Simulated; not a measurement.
```
CELL_PARAMETERS angstrom
      3.75193     0.00000     0.00000
     -1.87597     3.24927     0.00000
      0.00000     0.00000    18.29387
ATOMIC_POSITIONS crystal
  La 0.00000 0.00000 0.00000
  La 0.66667 0.33333 0.16774
  La 0.33333 0.66667 0.33226
  La 0.00000 0.00000 0.50000
  La 0.33333 0.66667 0.66774
  La 0.66667 0.33333 0.83226
```

Computed with PBE (plane waves to 420 eV, PAW). No spin–orbit coupling. Its k-point mesh 27×27×8, Fermi–Dirac width 0.1 eV.

Task: Which polytype is this, and how does it compare with the cubic form?

Result: La 6H (hcchcc), stacking ACBABC, hexagonality 33 %, space group P6_3/mmc (a stacking that need not occur in nature); -1 meV/atom against 3C when extrapolated to zero smearing (the free energies at the 0.1 eV width have the opposite order, so the two forms are too close to rank here), layer spacing over a = 0.8126 (ideal 0.8165).
